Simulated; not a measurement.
# Sn2Rh3S2, element substitutions

The parent structure is Sn$_{2}$Rh$_{3}$S$_{2}$ (space group R-3m, No. 166; a = 5.629 Å, c = 13.275 Å (hexagonal axes); a cell from a computed database, its experimental status unchecked).

Each row replaces one element on all its sites; cell and atoms are relaxed.

The values are results of PBEsol, scalar-relativistic without spin-orbit coupling, not measurements.

Candidates:
(a) S → O
(b) Sn → Ni
(c) Sn → Si

Before the change:

The lattice parameter a is 5.629 Å.

Q: Order them by lattice parameter a, lowest first.

A: (b) Sn → Ni (5.420 Å), (c) Sn → Si (5.430 Å), (a) S → O (5.524 Å)

No phonon test of stability was made. As relaxed here, Sn2Rh3O2, Ni2Rh3S2 and Rh3Si2S2 are hypothetical phases, not in the database extracts checked. Starting moments died away, wholly or in part, for Sn → Ni; another magnetic solution may exist. No Hubbard U is applied, and correlation can decide whether such a compound is a metal. All final runs are without spin polarisation. An odd electron count without spin: Sn2Rh3O2, Sn2Rh3S2, Ni2Rh3S2 and Rh3Si2S2. Sn2Rh3S2 has a high density of states at the Fermi level and may be magnetic at this level.
